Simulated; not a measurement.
Reference: RbCdF$_{3}$ (Pm-3m), PBEsol, rigid bands (plane waves, PAW, scalar-relativistic); geometry: cell and atoms relaxed with PBEsol.

Space group Pm-3m (No. 221); a = b = c = 4.411 Å, α = β = γ = 90.00°

| atom | site | symmetry | x | y | z |
|---|---|---|---|---|---|
| Rb | 1a | m-3m | 0.0000 | 0.0000 | 0.0000 |
| Cd | 1b | m-3m | 0.5000 | 0.5000 | 0.5000 |
| F | 3c | 4/mm.m | 0.0000 | 0.5000 | 0.5000 |

| Item | Result |
|---|---|
| band gap | 3.05 eV |
| electron conductivity mass | 0.43 mₑ |
| hole conductivity mass | 1.04 mₑ |
| Seebeck coefficient, n-type 1e19 cm⁻³ | -195 μV/K |

**Question.** Swap Rb for K, keeping the structure type. How do these values move?

**Answer.** KCdF$_{3}$ (Pm-3m): volume per atom 17.2 to 16.9 Å³; band gap stays about the same (3.05 eV to 2.96 eV); electron conductivity mass stays about the same (0.43 mₑ to 0.45 mₑ); hole conductivity mass stays about the same (1.04 mₑ to 1.03 mₑ); Seebeck coefficient, n-type 1e19 cm⁻³ stays about the same (-195 μV/K to -201 μV/K).

**Question.** Replace Rb by Cs on the same sites and relax. What happens?

**Answer.** CsCdF3 (Pm-3m): volume per atom 17.2 to 17.8 Å³; band gap rises (3.05 eV to 3.23 eV); electron conductivity mass stays about the same (0.43 mₑ to 0.41 mₑ); hole conductivity mass stays about the same (1.04 mₑ to 1.08 mₑ); Seebeck coefficient, n-type 1e19 cm⁻³ stays about the same (-195 μV/K to -188 μV/K).

Moves up to 5 % count as about the same. Masses are for dilute carriers at 300 K, harmonic means over directions unless an axis is named. Seebeck coefficients are for the stated density at 300 K, with one relaxation time for all states and whether or not that doping can be reached. Spin-orbit coupling is left out.

Computed structure with no diffraction record at hand here (it may be known, metastable or hypothetical): CsCdF3 (Pm-3m), KCdF3 (Pm-3m), RbCdF3 (Pm-3m).
